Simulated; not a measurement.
SiC under load (space group P6_3mc), PBEsol with spin-orbit coupling, rigid bands. Condition of this run: hydrostatic pressure 2 GPa (the target of the relaxation). Band gap 2.10 eV, N_c = 1.09e19 cm⁻³ and N_v = 6.74e19 cm⁻³ at 300 K, conductivity masses along y (a = (3.07, 0.00, 0.00) Å; b = (-1.53, 2.66, 0.00) Å; c = (0.00, 0.00, 5.03) Å) of 0.432 mₑ (electrons) and 1.21 mₑ (holes). Take k_BT = 0.02585 eV.

Problem. Find the intrinsic carrier density and the intrinsic Fermi level.

Solution. n_i = √(N_c N_v) exp(−E_g/2k_BT) = 2.71e19 × exp(−40.62) = 6.2e1 cm⁻³. The level lies (k_BT/2) ln(N_v/N_c) = 24 meV from mid-gap (positive towards the conduction band). Each 0.1 eV added to the gap lowers n_i by a factor of 6.9.

Problem. What built-in voltage has an abrupt junction with N_A = 1e16 and N_D = 1e18 cm⁻³, all dopants ionised?

Solution. V_bi = E_g/e − (k_BT/e) ln(N_c N_v/(N_A N_D)) = 2.10 − 0.02585 × 11.20 = 1.81 V, for the computed gap.

Problem. What thermal injection velocity √(2k_BT/πm) limits a ballistic channel along the direction named?

Solution. 8.19e6 cm/s for electrons and 4.89e6 cm/s for holes, a ratio of √(m_h/m_e) = 1.67, for dilute carriers.

Rigid bands with the computed gap; masses take one relaxation time for all states.
